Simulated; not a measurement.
**A computed series for hypothetical rock salt BN: carrier doping**

Take BN in the rock salt structure (space group Fm-3m, No. 225; a = 3.483 Å; a hypothetical phase, not in the database extracts checked) as the base.

Carriers are added at fixed cell with a uniform background; the Fermi–Dirac width is that of 300 K.

Method: Kohn–Sham DFT with the PBEsol functional, run with PAW and 420 eV plane waves, scalar-relativistic without spin-orbit coupling.

Notes on the quantities. Fermi level from band edge: Fermi level relative to the doped band's edge (positive inside the band; to 0.05 eV).

```csv
hole density (10^21 cm⁻³),Fermi level from band edge (eV)
0.7,0.10
1,?
7,0.40
20,0.65
```

Question: Fit E_F = C n^s, fitted as a line in log–log form (a parabolic band gives s = 2/3) to the rows shown and predict the withheld row.

Answer: Least squares on the printed values gives C = 0.12 eV, s = 0.57 (largest residual 0.03 eV); this predicts 0.12 eV, and the run gives 0.10 eV, in agreement.

Carriers are added with a uniform compensating background; total energy and stress of such cells depend on the potential's zero and are not compared; many-body gap narrowing is missing at this level. No phonon test of stability was made.
